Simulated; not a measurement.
wurtzite GaN, (10-10) cell, strained to GaN +3.0% (held in plane at the lattice of GaN strained by +3 %): strain +3.00 and +3.00 % in plane, -1.65 % along the normal after relaxing.

```xyz
8
Lattice="3.3147 0.0000 0.0000 0.0000 5.4010 0.0000 0.0000 0.0000 5.4821" Properties=species:S:1:pos:R:3 pbc="T T T"
Ga     0.0000     0.0052     0.0051
N      0.0000     2.0256     0.0239
Ga     1.6573     2.7057     0.9086
N      1.6573     4.7261     0.8898
Ga     1.6573     0.0052     2.7462
N      1.6573     2.0256     2.7649
Ga     0.0000     2.7057     3.6496
N      0.0000     4.7261     3.6309
```

Levels used, each named beside its values: PBE (plane waves to 420 eV, PAW); PBE with spin-orbit coupling (plane waves to 420 eV, PAW); HSE06 (plane waves to 420 eV, PAW); HSE06 with spin-orbit coupling (plane waves to 420 eV, PAW). Geometries and values that name no level are of the first. Values not marked SOC have no spin–orbit coupling; PBE gaps are too small against experiment. Its k-point mesh 9×6×6, Fermi–Dirac width 0.01 eV. HSE06 ran on meshes of its own (6×4×4, 5×3×3); its edges and gaps are taken over the mesh and over extra points off it, mostly where PBE has its edges.

All levels ran on one geometry.

```
level       mesh  gap (eV)  valence edge over the mean potential (eV)  conduction edge (eV)
---------  -----  --------  -----------------------------------------  --------------------
PBE        9×6×6      1.21                                       3.88                  5.09
HSE06      6×4×4      2.40                                       3.08                  5.48
PBE+SOC    9×6×6      1.21                                       3.88                  5.09
HSE06+SOC  5×3×3      2.40                                       3.08                  5.49
```
